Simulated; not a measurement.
SrO in the rock salt type, held in plane at the (001) lattices named and relaxed along the normal at PBE; tensile side. Left out are strains over 5 %, unequal in-plane strains and gaps under 0.1 eV.

Levels used, each named beside its values: PBE (plane waves to 420 eV, PAW); HSE06 (plane waves to 420 eV, PAW). Geometries and values that name no level are of the first. Spin–orbit coupling is left out; PBE gaps are too small against experiment. HSE06 ran on meshes of its own (5×5×4); its edges and gaps are taken over the mesh and over extra points off it, mostly where PBE has its edges.

| in-plane lattice of | in-plane strain (%) | HSE06 gap (eV) |
|---|---|---|
| SrO +1 % | 1.000 | 4.73 |
| SrO +2 % | 2.000 | 4.67 |
| LaN | 2.210 | 4.66 |
| SrO +3 % | 3.000 | withheld |
| BaO -3 % | 4.070 | 4.56 |

Problem. Fit y = a + b x to the rows shown by least squares, with x the second column and y the third, and predict the withheld row.

Solution. The fit gives a = 4.783 and b = -0.0550, with a root-mean-square miss of 0.002 on the rows shown. At x = 3.000 it predicts 4.62; the run gives 4.61, a miss of +0.01.
